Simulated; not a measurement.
PbS: energy against volume

PbS (rock salt, Fm-3m, 26.660 Å³/atom and stress up to 0.01 GPa in the relaxed cell, cube axes along x, y and z) under an equal strain ε along all three axes. r2SCAN in a plane-wave DFT program (PAW, default set), 500 eV, 10×10×10 Γ-centred mesh, Fermi-Dirac smearing 0.05 eV; ions are relaxed, or left where forces stay under 0.02 eV/Å, within the symmetry of each cell.

Here V stands for volume and E for E less E0.

```csv
volume (Å³/atom),E less E0 (meV/atom),pressure (GPa)
24.3321,?,?
25.0924,18.45,3.98
25.4785,10.19,2.88
25.8684,4.44,1.85
26.2624,1.08,0.89
26.6603,0.00,-0.01
27.0622,1.08,-0.85
27.4681,4.23,-1.63
27.8781,9.33,-2.35
28.2921,16.30,-3.03
```

Question: Using the third-order Birch-Murnaghan form, a cubic in V^(-2/3), estimate the missing E at V = 24.3321 from the other rows, showing the fit.

Answer: With u = V^(-2/3) - 0.1121, the rows have u = 0.0045734, 0.0033917, 0.0022283, 0.0010819, -0.0000470, -0.0011592, -0.0022548, -0.0033345, -0.0043981. Least squares gives E = 0.000 + 64.6·u + 862568·u² + 1189486·u³. Residuals (row less fit): -0.001, 0.002, 0.000, -0.001, 0.001, -0.002, 0.004, -0.001, 0.000; standard error 0.002 (degrees of freedom: 5). Its minimum lies at u = -0.0000374, so V0 = (0.1120626)^(-3/2) = 26.66. There d²E/du² = 1725000 and d³E/du³ = 7137000, so B0 = (4/9) × 26.66^(-7/3) × 1725000 × 0.160218 = 57.9 GPa (the last factor turns the table's units into GPa), and B0' = 4 + (2/3) × 0.1120626 × (7137000)/1725000 = 4.3. B0' rests on the cubic coefficient alone and has a standard error well under 0.1 from these residuals. At the withheld row, u = 0.0069914, so E = 0.000 + 64.6 × 0.0069914 + 862568 × 0.0069914² + 1189486 × 0.0069914³ = 43.020 meV/atom. The calculation gives 42.99 meV/atom, 0.030 meV/atom below the prediction (0.1 % of the range of E in the table). The row lies outside the fitted rows, so this is an extrapolation. The scatter of the fitted rows lies at the last printed digit.

Spin-orbit coupling is left out, which can shift these values for the heavy elements here. Other structures, which can take over under pressure, weren't tried. The same form fitted to the pressure column gives B0' = 4.3; series where the two differ by over 0.4 aren't shown. Rows are the converged runs of the series near zero and its far end, less any whose ions stayed unrelaxed beside relaxed ones; series whose fitted rows scatter by over a few per cent of the range, as at a crossing or softening among them, aren't shown in this form.
